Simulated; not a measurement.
## (BeS)n/(ZnO)m (110) superlattices, zinc blende type

Atoms and period relaxed at a fixed in-plane lattice; gaps on the mesh and listed points. Materials are held in the type named, stable or not.

Level of theory: PBE (plane waves to 420 eV, PAW). Spin–orbit coupling is left out; PBE gaps are too small against experiment.

```csv
n/m,in-plane lattice,period (Å),PBE gap (eV)
(1) 7/7,BeS,22.87,0.45
(2) 9/7,BeS,26.32,0.47
(3) 13/3,BeS,26.97,1.55
(4) 1/5,ZnO,9.74,0.43
(5) 3/9,ZnO,19.90,0.01
(6) 7/7,ZnO,23.73,0.12
```
